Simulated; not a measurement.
A structure of fluorite-type CoSi2 (0 0 1) on Si0.75Ge0.25, ordered (0 0 1), B on 1 of 2 substrate sites at each interface (film strained to the substrate, faces as cut) off equilibrium:

```yaml
crystal:
  lattice:
    - [5.53257, 0.00000, 0.01338]
    - [0.00000, 5.53278, -0.08801]
    - [-2.68600, -0.47653, 24.55291]
  atoms:
    - { symbol: Ge, position: [0.13823, 0.97861, 0.11755] }
    - { symbol: Si, position: [0.62255, 0.48236, 0.11801] }
    - { symbol: B, position: [0.69364, 0.01471, 0.04274] }
    - { symbol: Si, position: [0.93959, 0.27368, 0.02133] }
    - { symbol: Si, position: [0.39113, 0.19401, 0.06001] }
    - { symbol: Si, position: [0.85724, 0.70315, 0.05961] }
    - { symbol: Ge, position: [0.21954, 0.01321, 0.34347] }
    - { symbol: Si, position: [0.71885, 0.51320, 0.34160] }
    - { symbol: Si, position: [0.90044, 0.24507, 0.17371] }
    - { symbol: Si, position: [0.39929, 0.72510, 0.17475] }
    - { symbol: Ge, position: [0.67257, 0.99731, 0.22960] }
    - { symbol: Si, position: [0.17072, 0.49627, 0.23050] }
    - { symbol: Si, position: [0.44380, 0.25848, 0.28618] }
    - { symbol: Si, position: [0.94551, 0.74889, 0.28613] }
    - { symbol: B, position: [0.32570, 0.05211, 0.56302] }
    - { symbol: Si, position: [0.82036, 0.55009, 0.55196] }
    - { symbol: Si, position: [0.98991, 0.28188, 0.39875] }
    - { symbol: Si, position: [0.49903, 0.76041, 0.39862] }
    - { symbol: Ge, position: [0.77050, 0.03071, 0.45547] }
    - { symbol: Si, position: [0.27147, 0.53007, 0.45469] }
    - { symbol: Si, position: [0.51394, 0.26430, 0.51041] }
    - { symbol: Si, position: [0.08612, 0.81962, 0.50980] }
    - { symbol: Co, position: [0.91998, 0.58352, 0.76859] }
    - { symbol: Co, position: [0.42367, 0.08462, 0.76917] }
    - { symbol: Co, position: [0.37289, 0.57041, 0.66176] }
    - { symbol: Co, position: [0.87439, 0.06830, 0.66173] }
    - { symbol: Co, position: [0.98355, 0.60890, 0.97686] }
    - { symbol: Co, position: [0.52475, 0.12037, 0.97442] }
    - { symbol: Co, position: [0.45387, 0.59997, 0.87241] }
    - { symbol: Co, position: [0.96592, 0.09670, 0.87212] }
    - { symbol: Si, position: [0.15313, 0.82358, 0.72027] }
    - { symbol: Si, position: [0.65049, 0.32309, 0.71907] }
    - { symbol: Si, position: [0.65081, 0.82625, 0.71794] }
    - { symbol: Si, position: [0.15050, 0.32733, 0.71840] }
    - { symbol: Si, position: [0.59017, 0.82129, 0.61063] }
    - { symbol: Si, position: [0.10945, 0.30076, 0.61084] }
    - { symbol: Si, position: [0.11414, 0.82477, 0.61567] }
    - { symbol: Si, position: [0.58928, 0.29978, 0.61687] }
    - { symbol: Si, position: [0.23469, 0.85216, 0.93412] }
    - { symbol: Si, position: [0.72931, 0.35858, 0.92379] }
    - { symbol: Si, position: [0.73368, 0.84941, 0.92618] }
    - { symbol: Si, position: [0.23581, 0.36285, 0.93186] }
    - { symbol: Si, position: [0.68905, 0.83813, 0.82260] }
    - { symbol: Si, position: [0.18975, 0.33859, 0.82389] }
    - { symbol: Si, position: [0.19086, 0.84350, 0.82423] }
    - { symbol: Si, position: [0.69152, 0.34391, 0.82232] }
```

Computed with PBE (plane waves to 420 eV, PAW). Spin–orbit coupling is left out; the runs are not spin-polarised. Its k-point mesh 5×5×1, Fermi–Dirac width 0.05 eV.

Problem. What forces act on the atoms (eV/Å, in the order given), and what is the pressure?

Solution. 
| atom | Fx | Fy | Fz |
|---|---|---|---|
| Ge1 | -0.088 | -0.466 | 0.182 |
| Si2 | 0.122 | -0.090 | -0.174 |
| B3 | 0.493 | -0.024 | -0.384 |
| Si4 | -0.478 | -0.009 | 0.464 |
| Si5 | -0.537 | 0.252 | 0.304 |
| Si6 | -0.227 | 0.298 | 0.827 |
| Ge7 | 0.058 | -0.003 | 0.063 |
| Si8 | 0.037 | 0.011 | -0.130 |
| Si9 | -0.040 | -0.128 | -0.257 |
| Si10 | 0.120 | 0.147 | 0.217 |
| Ge11 | 0.042 | -0.053 | 0.052 |
| Si12 | 0.056 | 0.001 | 0.087 |
| Si13 | 0.070 | -0.038 | 0.029 |
| Si14 | -0.016 | 0.023 | 0.083 |
| B15 | 0.010 | -0.008 | -0.241 |
| Si16 | -0.043 | -0.058 | 0.213 |
| Si17 | -0.080 | 0.073 | 0.060 |
| Si18 | 0.125 | -0.033 | 0.092 |
| Ge19 | 0.044 | -0.004 | -0.034 |
| Si20 | 0.024 | 0.007 | 0.031 |
| Si21 | -0.120 | -0.123 | 0.293 |
| Si22 | 0.148 | 0.227 | 0.341 |
| Co23 | -0.056 | -0.044 | 0.443 |
| Co24 | -0.133 | -0.063 | 0.256 |
| Co25 | 0.042 | -0.130 | -0.006 |
| Co26 | -0.021 | -0.039 | 0.097 |
| Co27 | 0.646 | -0.286 | 0.159 |
| Co28 | -0.136 | -0.084 | -0.065 |
| Co29 | 0.275 | -0.065 | 0.887 |
| Co30 | -0.286 | 0.129 | 0.909 |
| Si31 | -0.207 | 0.009 | -0.269 |
| Si32 | -0.015 | 0.124 | -0.038 |
| Si33 | 0.004 | -0.001 | -0.398 |
| Si34 | -0.091 | 0.040 | -0.394 |
| Si35 | 0.159 | -0.183 | -0.178 |
| Si36 | -0.231 | 0.148 | -0.193 |
| Si37 | 0.005 | 0.000 | -0.019 |
| Si38 | 0.081 | -0.019 | -0.287 |
| Si39 | 0.000 | 0.237 | -0.718 |
| Si40 | 0.010 | -0.085 | -0.189 |
| Si41 | 0.035 | 0.354 | -0.326 |
| Si42 | -0.025 | -0.089 | -0.879 |
| Si43 | 0.092 | -0.020 | -0.171 |
| Si44 | 0.023 | -0.072 | -0.329 |
| Si45 | 0.028 | 0.072 | -0.256 |
| Si46 | 0.081 | 0.066 | -0.154 |

Pressure: -1.16 GPa.
